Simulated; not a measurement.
Troubleshooting the program: a failed run on a sheet of TaS₂ (3 atoms in the cell). The aim is a self-consistent single point with DFT, PBE, plane waves, PAW files.

Cell that was meant: a = 3.5918 Å, b = 3.5918 Å, c = 16.9203 Å, α = 90.00°, β = 90.00°, γ = 120.00°.

Part of the input:

Input:
```yaml
  pseudopotentials: { paw: { folder: ./paw }, kind: paw }
scf:
  occupations: { method: methfessel_paxton, width: 0.01 Ry }
  max_iter: 4
output:
  forces: true
  eigenvalues: true
```

Output (repeated stretches shortened):

```
SCF iter   1: F=—  HF=-11740.950583 eV  |F-HF|=—  |Δ(HF+E_count)|=         —  Δρ=3.11e-2  dr2=2.99e0  ethr=3.10e-3  ⟨swp⟩=9.5  Hψ=5148  notcnv=0
all-band conjugate gradients solve this SCF's bands
preconditioner: auto → LDOS
SCF iter   2: F=—  HF=-11740.320228 eV  |F-HF|=—  |Δ(HF+E_count)|=   6.30e-1  S|Δr|=    0.00e0  Δρ=1.72e-2  dr2=6.06e-1  ethr=3.10e-3  ⟨swp⟩=7.0  Hψ=7228  notcnv=0
SCF iter   3: F=—  HF=-11740.224244 eV  |F-HF|=—  |Δ(HF+E_count)|=   9.60e-2  S|Δr|=    0.00e0  Δρ=7.35e-3  dr2=1.59e-1  ethr=2.43e-3  ⟨swp⟩=7.0  Hψ=6365  notcnv=0
SCF iter   4: F=—  HF=-11740.194849 eV  |F-HF|=—  |Δ(HF+E_count)|=   2.94e-2  S|Δr|=    0.00e0  Δρ=3.07e-3  dr2=3.32e-2  ethr=6.35e-4  ⟨swp⟩=6.8  Hψ=5595  notcnv=0
Error: did not converge after 4 iterations: dr2 = 3.32e-2 (threshold 1.00e-7), under the density mixer `msr1`, which `scf.mixing.algorithm: auto` chose by the deck's other keys (type `scf.mixing.algorithm: msr1` to keep it); raise `scf.max_iter`, which need not help a stalled SCF, or adjust the mixing (`scf.mixing`) or, under a smearing, its width (`scf.occupations.width`, in either direction: another width is another result); this run sums exchange and correlation on more points than the dense box has (`basis.xc_grid`), where a deck that converges on the dense box may not converge: try another level (where the key is left out runs that use forces, runs that use the stress, [...]
```

Q: What caused this, and what should be changed?

A: The fault is an iteration limit that is too low. The loop is cut before its threshold is met, so whatever is printed at the end is not self-consistent. To fix it, raise the limit, or leave it to the default. The run ended unconverged after 4 iterations.

An input that runs soundly differs in these lines (not the only fix; some lines may just follow from the change or write a value another way):
```diff
-  max_iter: 4
```

With that input, the run converged in 9 iterations: free energy E − TS (on the zero of these files) -11740.1885 eV; Fermi level (on the code's own zero) -0.38 eV; pressure averaged over the cell with its vacuum -1.96 GPa; largest force (vector length) 0.517 eV/Å (DFT, PBE, plane waves, PAW files).

On the sound input: the starting cell was generated: these elements placed on a structure prototype, without a prior relaxation; it need not be a known phase or ordering of this composition. Its atoms were displaced at random. Spin-orbit coupling is off. Spin polarisation is off; with an odd number of electrons in the cell that forces a metal, and a magnetic state may lie lower.
